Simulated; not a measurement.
Consider BN in the h-BN type structure (space group P6_3/mmc, No. 194; a = 2.506 Å, c = 6.616 Å; layered, stacked along the Cartesian z axis).

Structures relaxed with Kohn–Sham DFT with the PBE-D3(BJ) functional, run with PAW and 420 eV plane waves, no spin-orbit coupling, earlier PAW set.

Base:

Simulated powder pattern, Mo Kα, λ = 0.71073 Å (kinematic, ideal powder, no thermal factors, no anomalous dispersion; the 14 strongest lines at most, above 2 %, up to 2θ = 40°):

```json
[
 {"2θ (°)": "12.33", "I/Imax (%)": "100", "hkl": "(002)"},
 {"2θ (°)": "18.85", "I/Imax (%)": "18", "hkl": "(100)"},
 {"2θ (°)": "19.85", "I/Imax (%)": "5.8", "hkl": "(101)"},
 {"2θ (°)": "22.59", "I/Imax (%)": "18", "hkl": "(102)"},
 {"2θ (°)": "24.81", "I/Imax (%)": "8.4", "hkl": "(004)"},
 {"2θ (°)": "31.34", "I/Imax (%)": "5.2", "hkl": "(104)"},
 {"2θ (°)": "32.95", "I/Imax (%)": "8.6", "hkl": "(110)"},
 {"2θ (°)": "35.31", "I/Imax (%)": "13", "hkl": "(112)"}
]
```

It is then changed as follows: As takes the place of N on all its sites, then cell and atoms are relaxed.

Task: Where do the lines fall after the change?

Result: 
Simulated powder pattern, Mo Kα, λ = 0.71073 Å (kinematic, ideal powder, no thermal factors, no anomalous dispersion; the 14 strongest lines at most, above 2 %, up to 2θ = 40°):

```tsv
2θ (°)	I/Imax (%)	hkl
10.39	87	(002)
14.00	31	(100)
14.94	100	(101)
17.46	34	(102)
20.87	14	(004)
21.03	41	(103)
24.37	26	(110)
25.22	12	(104)
26.55	40	(112)
28.70	17	(201)
29.80	15	(105)
32.29	22	(114)
32.40	11	(203)
38.00	13	(211)
```

The indices refer to each structure's own conventional cell; one index is shown for lines that coincide.

No phonon test of stability was made. As relaxed here, BAs is a hypothetical phase, not in the database extracts checked.
